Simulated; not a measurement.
Defect migration in LiTaO3 (R3c): O vacancy, charge state +2. Level of theory: PBE, PAW (plane waves to 420 eV).

120-site cell at the relaxed PBE lattice, the Γ point alone, smearing 0.01 eV, spin-restricted, no finite-size correction. Energies are static. Spin-orbit coupling is left out. The charge state is imposed; whether it is stable for some Fermi level was not computed. Forms of the defect that were not tried may lie lower.

Barriers: single points on a 2×2×2 k-point mesh shifted by half a step along c at the bands' geometries.

The step: a nearby O atom hops onto the vacant site; the atom moves 2.78 Å along (-0.23, -0.61, 0.00) of the unit cell; the moving atom starts with neighbours Li at 2.03, Li at 2.48; Ta at 1.91, Ta at 2.12 Å and ends with Li at 2.15, Li at 2.30; Ta at 1.92, Ta at 2.11 Å.

### Question
Predict the migration barrier of this step from PBE, PAW.

### Answer
0.80 eV, the same both ways. At the saddle the moving atom has neighbours Li at 2.03, Li at 2.16; Ta at 1.85 Å. The saddle point's order was not checked.
